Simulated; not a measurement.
Start from PbTe in the rock salt structure (space group Fm-3m, No. 225; a = 6.569 Å). Axes: x, y, z lie along the cube axes.

Computed with PBE, without spin-orbit coupling.

Base values:

| Item | Result |
|---|---|
| Band gap | 0.83 eV |

The change: tensor shear ε_yz = +1.66 % (engineering shear γ = 0.0332); the atoms relax in the strained cell.

Question: What does the calculation give for the band gap after the change?

Answer: The band gap falls by 0.16 eV to 0.67 eV.

Question: What does the calculation give for the stress after the change?

Answer: The stress (xx, yy, zz, yz, xz, xy; compression positive) amounts to (-0.01, 0.01, 0.01, -0.47, 0.00, 0.00) GPa.

With Pb and Te present, leaving out spin-orbit coupling can change the band edges. No phonon test of stability was made.
